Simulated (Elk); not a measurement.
Several settings converged on GaP (R3m, 2 atoms in the cell)

```
CELL_PARAMETERS angstrom
      0.00000     2.73318     2.73318
      2.73318     0.00000     2.73318
      2.73318     2.73318     0.00000
ATOMIC_POSITIONS crystal
  Ga 0.00528 0.00528 0.00528
  P  0.25000 0.25000 0.25000
```

Base method: PBE, all-electron FP-LAPW, Elk's shipped species files, default APW+lo basis run with Elk 10.2.4.

Base settings: xctype = 20; rgkmax = 7; stype = 3; swidth = 0.000734986 Ha; ngridk = 3 3 3; rmtscf = 0.89.

**The density cutoff**

The second cell is the first with its lattice scaled by 0.98.

The mesh stays at the base's, so the ladder's end is converged at best in this setting alone.

Only quantities that move along the ladder and can be compared are tabulated; the gap is left out on so coarse a mesh.

```csv
gmaxvr,free energy less the last step's (meV/atom),energy of the compressed cell less the first (meV/atom)
6.8 1/bohr,-19.33,57.85
7.6 1/bohr,-1.79,54.93
8.4 1/bohr,-1.44,55.42
9.7 1/bohr,0.14,55.40
10.8 1/bohr,-0.02,55.40
11.8 1/bohr,0.00,55.39
13.7 1/bohr,0.00,55.39
```

Coarsest gmaxvr that holds the free energy within 1 meV/atom of the last step, with all finer ones: 9.7 1/bohr; the step before is off by 1.4 meV/atom.

Coarsest gmaxvr that holds the energy of the compressed cell less the first within 1 meV/atom of the last step, with all finer ones: 7.6 1/bohr; the step before is off by 2.5 meV/atom.

The energy difference between the two cells stays within 1 meV/atom of the last step's from 7.6 1/bohr on, the total only from 9.7 1/bohr on: much of the error is common to both cells and cancels.

**The setting lmaxapw**

The mesh stays at the base's, so the ladder's end is converged at best in this setting alone.

Only quantities that move along the ladder and can be compared are tabulated; the gap is left out on so coarse a mesh.

| lmaxapw | free energy less the last step's (meV/atom) |
|---|---|
| 6 | -5.80 |
| 7 | -1.57 |
| 9 | -0.04 |
| 10 | -0.01 |
| 12 | 0.00 |
| 14 | 0.00 |

Coarsest lmaxapw that holds the free energy within 1 meV/atom of the last step, with all finer ones: 9; the step before is off by 1.6 meV/atom.

On the base run: the starting cell has typed, rounded lattice constants, without a prior relaxation at this level. Its lattice was rescaled by up to half a per cent. One atom was moved a little off its site on purpose. Values depend on the basis (sphere radii, cutoffs, local orbitals), which need not be converged.

Left out of this page: 2 runs of the series outside the window shown, repeating another row's setting, or not comparable.
